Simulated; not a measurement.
## Effect of tensor shear ε_yz = −1.17 % on YNi2B2C

The reference is YNi2B2C (space group I4/mmm, No. 139; a = 3.502 Å, c = 10.330 Å; non-magnetic; a cell from a computed database, its experimental status unchecked). Axes: x, y, z lie along a, b, c of the conventional cell.

One thing is altered: a pure shear with ε_yz = ε_zy = -0.0117, atoms relaxed at fixed cell.

All numbers come from PBEsol, no SOC. Γ-centred 15×15×15 mesh, Fermi–Dirac width 0.05 eV.

Volume per atom: 10.55 Å³ (base 10.55 Å³)
Space group: C2/m (No. 12) (base I4/mmm (No. 139))
Shortest interatomic distance: 1.493 Å (base 1.492 Å)
Energy relative to the base (free energy F): +1.2 meV/atom
Pressure (mean of the normal stresses, compression positive): 0.0 GPa (base 0.0 GPa)
Band gap: zero (base zero)
Largest internal atomic displacement: 0.011 Å
Stress (xx, yy, zz, yz, xz, xy; compression positive): (0.0, 0.1, 0.0, 1.5, 0.0, 0.0) GPa (rough)

Without a gap, meshes like the base's 15×15×15 leave anisotropic stresses uncertain by several tenths of a GPa, and small strain energies with them. The cells carry an imposed strain or load. Stability against distortions was not tested. Seeded moments were not kept for the base. All final runs are without spin polarisation. An odd electron count without spin: YNi2B2C.
